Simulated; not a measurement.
The parent structure is PtS₂ in the CdI2 type structure (space group P-3m1, No. 164; layered; relaxed with 0.1 eV smearing).

```yaml
crystal:
  lattice:
    - [3.55954, 0.00000, 0.00000]
    - [-1.77977, 3.08266, 0.00000]
    - [0.00000, 0.00000, 4.38228]
  atoms:
    - { symbol: Pt, position: [0.00000, 0.00000, 0.00000] }
    - { symbol: S, position: [0.66667, 0.33333, 0.27136] }
    - { symbol: S, position: [0.33333, 0.66667, 0.72864] }
```

Cartesian axes are those of the cell as printed.

The values are results of DFT with PBEsol-D3(BJ), PAW potentials and a 420 eV plane-wave cutoff, scalar-relativistic without spin-orbit coupling, not measurements.

For the base:

- Pressure = 0.0 GPa
- Band gap = zero

The change: compressive biaxial strain of 1.70 % in the plane normal to [001], as in epitaxy on a mismatched substrate; the out-of-plane cell vector and the atoms relax.

Q: What does the calculation give for the out-of-plane strain after the change?

A: The out-of-plane strain comes out as +2.03 %.

Q: What does the calculation give for the pressure after the change?

A: The pressure (mean of the normal stresses, compression positive) goes from zero to 3.4 GPa.

Q: How does this affect the band gap?

A: The band gap is still zero.

Spin-orbit coupling, missing from the scalar runs, can matter with Pt. No phonon test of stability was made. All final runs are without spin polarisation. PBEsol-D3(BJ) pulls the layers of PtS₂ much closer together than measured, and the out-of-plane strain and the pressure are those of this too short cell. Bulk PtS₂ is a semiconductor in experiment, so the zero gap is an error of this level, not a property of the material.
